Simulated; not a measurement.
Amorphous germanium oxide (Ge18O36), 54 atoms at 4.08 g/cm³, one PBE-relaxed geometry, zone centre. Methods: PBE, scalar-relativistic without spin-orbit coupling; r2SCAN, scalar-relativistic without spin-orbit coupling; PBE0, scalar-relativistic without spin-orbit coupling. Plane waves to 420 eV (r2SCAN 500 eV); exact exchange is cut at the cell's faces. At PBE the levels at the filled edge of the gap are localised (band-tail or defect states). All rungs ran without spin polarisation.

A CHGNet melt-quench gave the starting glass, which DFT then relaxed. O atoms were pushed apart under 1.9 Å during the dynamics, to hinder bonds among them. The hot cell started wider than the set density and was brought back towards it in steps. It is the lowest in DFT energy of 2 quenches. It is a model cell: composition and starting density were chosen by hand, and all elements were melted together. No dispersion term was used. Its density started from a set value of 4.08 and ended at 4.08 g/cm³. Cooling (nominally 84 K/ps over its main leg) ran many orders faster than in experiment, which tends to leave more defects and strain. A cell of this size samples the disorder only roughly. The volume was held where the preparation left it and the shape relaxed, at a PBE pressure of 2.4 GPa. Stress components on the final sampling reach 2.4 GPa.

The relaxation ran on the zone centre alone. At PBE the level gap is 2.72 eV on a 2×2×2 Γ-centred mesh, and the spacing at the zone centre alone 2.75 eV.

**Question.** What zone-centre spacing does r2SCAN give, roughly?

**Answer.** 3.34 eV (+0.60 eV against PBE).

**Question.** What zone-centre spacing does PBE0 give, roughly?

**Answer.** 5.35 eV (+2.60 eV against PBE).

The highest filled and the lowest empty state spread over these numbers of atoms (participation numbers): PBE: 5.2 and 51.1; r2SCAN: 5.1 and 51.2; PBE0: 5.5 and 51.3.
